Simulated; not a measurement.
CsCl-type LiCl (model structure) was calculated with PBE-D3(BJ) (PAW).

Run with plane-wave cutoff 500 eV, 10×10×10 k mesh, gaussian smearing 0.02 eV, scalar-relativistic PAW data made under PBE.

Cell (relaxed at this level):

```xyz
2
Lattice="3.2157 0.0000 0.0000 0.0000 3.2157 0.0000 0.0000 0.0000 3.2157" Properties=species:S:1:pos:R:3 pbc="T T T"
Li     0.0000     0.0000     0.0000
Cl     1.6079     1.6079     1.6079
```

**Question.** Estimate the band gap that the calculation returns.

**Answer.** 
- band gap: 4.63 eV (on the SCF k mesh)

Note: the relaxation could raise the start's symmetry but not lower it, so the cell can be a saddle point.

A model structure was made by putting elements into a prototype or built by hand; it is no filed structure, need not be a known phase, and can be a saddle point held by its symmetry.
